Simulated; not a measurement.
## YOF, element substitutions

Take YOF (space group P4/nmm, No. 129; a = 3.8109 Å, c = 5.4213 Å; relaxed here with PBEsol from a computed database's cell, its experimental status unchecked) as the base.

Each row replaces one element on all its sites; cell and atoms are relaxed.

Computed with an electronic-structure code, PBEsol, PAW, cutoff 420 eV, spin-orbit coupling left out.

**Question.** Only one of these has no band gap. Which?
(A) Y → Sc
(B) O → S
(C) O → Te

**Answer.** C, O → Te. Computed: O → Te: zero; Y → Sc: 4.42 eV; O → S: 1.94 eV

Spin-orbit coupling, missing from the scalar runs, can matter with Te. Stability against distortions was not tested. As relaxed here, YTeF is a hypothetical phase, not in the database extracts checked. For ScOF and YSF in this form, whether it has been made was not checked. The final runs are not spin-polarised. The zero or small gap of YTeF can change with the level of theory.
